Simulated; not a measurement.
## Wurtzite BN (high-pressure phase): smallest direct gap on the k points sampled by level of theory

No measured value is used here.

| level (code) | value (eV) | cell (Å³/atom) |
|---|---|---|
| LDA | 8.23 | 5.85 |
| PBE | 8.36 | 5.85 |
| PBE-D3(BJ) | 8.31 | 5.88 |
| Hartree–Fock | 18.69 | 5.85 |
| G0W0@PBEsol | 10.67 | 5.85 |

At these levels the smallest gap is indirect and lower: LDA 4.99, PBE 5.22, PBE-D3(BJ) 5.20, Hartree–Fock 14.46, G0W0@PBEsol 7.18 eV. Computed values are for a static lattice.  G0W0@PBEsol: the correction to the complete basis was taken at k points off the band edges. Values are at a published cell (a = 2.536 Å, c = 4.199 Å); PBE-D3(BJ) at the level's own equilibrium cell. Cutoffs and k meshes differ between the levels. The program's density-functional and Hartree–Fock values are scalar-relativistic unless marked +SOC, with PAW data made under PBE.

The program is a first-principles code.
